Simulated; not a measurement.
## Effect of uniaxial strain ε_zz = −3.00 % on KTaO3

Take KTaO3 in the cubic perovskite structure (space group Pm-3m, No. 221; a = 3.952 Å) as the base. Axes: x, y, z lie along the cube axes.

Now apply this change: uniaxial strain ε_zz = −3.00 %, all other strain components held at zero; the atoms relax in the strained cell.

The values are results of LDA, no spin-orbit coupling, not measurements. k-mesh 8×8×8 (Γ-centred); smearing 0.05 eV (Fermi–Dirac).

- Volume per atom = 11.97 Å³ (base 12.34 Å³)
- Space group = P4/mmm (No. 123) (base Pm-3m (No. 221))
- Energy relative to the base (free energy F) = +19 meV/atom
- Pressure (mean of the normal stresses, compression positive) = 7.52 GPa (base -0.01 GPa)
- Band gap = 2.13 eV (base 2.13 eV)
- Gap character = indirect, A → Γ
- Smallest direct gap = 2.69 eV (base 2.73 eV)
- Stress (xx, yy, zz, yz, xz, xy; compression positive) = (2.65, 2.65, 17.25, 0.00, 0.00, 0.00) GPa

Final structure:

```xyz
5
Lattice="3.9520 0.0000 0.0000 0.0000 3.9520 0.0000 0.0000 0.0000 3.8334" Properties=species:S:1:pos:R:3 pbc="T T T"
K      0.0000     0.0000     0.0000
Ta     1.9760     1.9760     1.9167
O      1.9760     0.0000     1.9167
O      0.0000     1.9760     1.9167
O      1.9760     1.9760     0.0000
```

Spin-orbit coupling, missing from the scalar runs, can matter with Ta. Whether these cells are dynamically stable was not tested. Labels are those of the standard path for the cell's own space group.
